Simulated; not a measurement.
A (111) superlattice of 4 double layers of BP and 5 of AlN (both in the zinc blende type), in-plane lattice that of BP; the cell holds B4P4Al5N5 (AlN held in this type, which need not be the stable form). The layers are 10.5 Å (BP) and 12.6 Å (AlN) thick, and the averaged potential energy of an electron has a slope of -1.4 MV/cm × e in BP.

Computed with PBE (plane waves to 420 eV, PAW). Spin–orbit coupling is left out. The bands of the superlattice overlap by 0.38 eV, so it is metallic in this calculation and free charge screens part of the fields. Its k-point mesh 9×9×1, Fermi–Dirac width 0.01 eV.

### Question
What slope would periodicity ask of AlN if the potential steps at the two interfaces cancelled, and what drop builds up across BP?

### Answer
The potential must return over a period, so the slope in AlN would be −(-1.4) × 10.5 / 12.6 = +1.2 MV/cm × e if the steps at the two interfaces cancelled. The supercell shows +5.9, so they don't cancel here: the two interfaces are bonded differently (one by B–N, the other by Al–P), and the slopes must also make up for the difference of their steps. The drop across BP is 0.15 eV.
